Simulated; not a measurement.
Candidates (primitive cells; geometry: cell and atoms relaxed with PBE):
A. monolayer SnS2, a = b = 3.701 Å, c = 18.936 Å, α = β = 90.00°, γ = 120.00°
B. monolayer SnO (hypothetical GeS-type sheet, not the litharge-type layer of real SnO), a = 3.362 Å, b = 5.027 Å, c = 18.401 Å, α = 90.00°, β = 90.00°, γ = 90.00°
C. monolayer SnS, a = 4.0800 Å, b = 4.3156 Å, c = 18.8669 Å, α = 90.00°, β = 90.00°, γ = 90.00°

Question: Order them by hole conductivity mass (highest first) at the level HSE06, rigid bands run with an electronic-structure code.

Answer: B (1.33 mₑ), A (0.51 mₑ), C (0.26 mₑ)

Masses are for dilute carriers at 300 K, harmonic means over directions unless an axis is named. Spin-orbit coupling is left out.
